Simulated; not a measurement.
## Response to strain in PbS

The reference is PbS in the rock salt structure (space group Fm-3m, No. 225).

```
CELL_PARAMETERS angstrom
      0.00000     3.00445     3.00445
      3.00445     0.00000     3.00445
      3.00445     3.00445     0.00000
ATOMIC_POSITIONS crystal
  Pb 0.00000 0.00000 0.00000
  S  0.50000 0.50000 0.50000
```

Strains are applied to the cell and any free atomic positions relax.

Method: DFT with PBE, PAW potentials and a 420 eV plane-wave cutoff, no spin-orbit coupling.

```json
[
 {"change": "base", "volume per atom": "27.12 Å³", "electron mass": "0.16 mₑ (at L)", "pressure": "0.00 GPa", "band gap": "0.49 eV"},
 {"change": "isotropic strain −3.00 %", "volume per atom": "24.75 Å³", "electron mass": "0.054 mₑ along k, 0.15 mₑ across (at L)", "pressure": "5.86 GPa", "band gap": "0.15 eV"},
 {"change": "isotropic strain −2.00 %", "volume per atom": "25.53 Å³", "electron mass": "0.094 mₑ along k, 0.16 mₑ across", "pressure": "[?]", "band gap": "[?]"},
 {"change": "isotropic strain −1.50 %", "volume per atom": "25.92 Å³", "electron mass": "0.11 mₑ along k, 0.16 mₑ across", "pressure": "2.64 GPa", "band gap": "0.33 eV"},
 {"change": "isotropic strain −1.00 %", "volume per atom": "26.31 Å³", "electron mass": "0.13 mₑ along k, 0.16 mₑ across", "pressure": "1.70 GPa", "band gap": "0.39 eV"},
 {"change": "isotropic strain +0.50 %", "volume per atom": "27.53 Å³", "electron mass": "0.16 mₑ (at L)", "pressure": "-0.77 GPa", "band gap": "0.54 eV"},
 {"change": "isotropic strain +1.50 %", "volume per atom": "28.36 Å³", "electron mass": "0.19 mₑ along k, 0.16 mₑ across (at L)", "pressure": "-2.14 GPa", "band gap": "0.63 eV"},
 {"change": "isotropic strain +2.00 %", "volume per atom": "28.78 Å³", "electron mass": "0.20 mₑ along k, 0.16 mₑ across", "pressure": "-2.76 GPa", "band gap": "0.67 eV"},
 {"change": "isotropic strain +2.50 %", "volume per atom": "29.21 Å³", "electron mass": "0.21 mₑ along k, 0.16 mₑ across", "pressure": "-3.33 GPa", "band gap": "0.71 eV"},
 {"change": "isotropic strain +3.00 %", "volume per atom": "29.64 Å³", "electron mass": "0.22 mₑ along k, 0.17 mₑ across (at L)", "pressure": "-3.86 GPa", "band gap": "0.74 eV"}
]
```

Question: Fill in the withheld entries from the trend.

Answer: 
- isotropic strain −2.00 %, pressure: 3.65 GPa
- isotropic strain −2.00 %, band gap: 0.27 eV

With Pb present, leaving out spin-orbit coupling can change the band edges. Masses are band curvatures over ±0.01 Å⁻¹ around the edge. Along k means along the line from Γ to the band edge. Whether these cells are dynamically stable was not tested. The zero or small gap of PbS under isotropic strain −3.00 % and PbS under isotropic strain −2.00 % can change with the level of theory.
